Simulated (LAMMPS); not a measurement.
LAMMPS 22 Jul 2025 runs on several systems. Levels: (1) classical MD, MEAM (library.meam); (2) classical MD, Born-Mayer-Huggins in the Tosi-Fumi form; (3) classical MD, Stillinger-Weber (CdTe.sw); (4) classical MD, SNAP (Cu_Zuo_JPCA2020.snapcoeff); (5) classical MD, ReaxFF (ffield.reax.ZnOH). Common settings: task = MD, nve, shape (slab and sphere leave vacuum in the box) = bulk, neighbor skin = 2 Å, neigh_modify = every 1 delay 0 check yes, thermo = 100, newton = on (default), atom_modify sort (bins of 2 Å where set) = 1000 (default), comm_style = brick (default).

Hardware: Arm Neoverse V2, 96 cores on 1 socket, no SMT, 1 L3 cache group.

Each time is the median wall time of two to five repeats, run one at a time on the otherwise empty machine; start-up is included. Unless noted, each process is bound to its own block of adjacent cores. The times hold for this build (PyPI wheel: MPICH, OPENMP and OPT packages). Scratch files lie in a memory file system. A preparatory run goes ahead and isn't timed.

| job | system | level | potential | replicate | temperature | steps | timestep | on 2 cores | wall time | to run on 16 cores as |
|---|---|---|---|---|---|---|---|---|---|---|
| A | Si, 32768 atoms | (1) | MEAM, library.meam | 16×16×16 | 800 K | 300 | 1 fs | 2 ranks | 8.7 s | 16 ranks |
| B | NaCl, 110592 atoms | (2) | Born-Mayer-Huggins in the Tosi-Fumi form | 24×24×24 | 900 K | 200 | 2 fs | 2 ranks | 35 s | 16 ranks |
| C | CdTe, 64000 atoms | (3) | Stillinger-Weber, CdTe.sw | 20×20×20 | 800 K | 800 | 1 fs | 2 ranks | 39 s | 16 ranks |
| D | Cu, 6912 atoms | (4) | SNAP, Cu_Zuo_JPCA2020.snapcoeff Cu_Zuo_JPCA2020.snapparam | 12×12×12 | 800 K | 80 | 1 fs | 2 ranks | 31 s | 16 ranks |
| E | ZnO, 2744 atoms | (5) | ReaxFF, ffield.reax.ZnOH | 7×7×7 | 800 K | 300 | 0.25 fs | 2 ranks | 36 s | 16 ranks |

Question: Rank these jobs by parallel efficiency on 16 cores. (Efficiency counted from 2 cores.)

Answer: Best first: C (95 %, 5.2 s), D (93 %, 4.2 s), B (88 %, 4.9 s), A (77 %, 1.4 s), E (51 %, 8.6 s). Close to each other: C and D; D and B.
